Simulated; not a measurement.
# Work function of Mo(100) slab, unreconstructed by several functionals

All runs by the program (plane waves, PAW, no spin-orbit coupling): 9 layers on the in-plane lattice of PBE, ions relaxed at each level.

| level | work function (eV) | rough cost against PBE (one kind of shared host) |
|---|---|---|
| LDA | 4.21 | within a factor of 2 |
| PBE | 3.87 | 1 |
| PBEsol | ___ | within a factor of 2 |
| r2SCAN | ___ | about 3 times |

Fill in the missing entries.


- PBEsol, work function (eV): 3.98
- r2SCAN, work function (eV): 3.79

The program is a first-principles code.
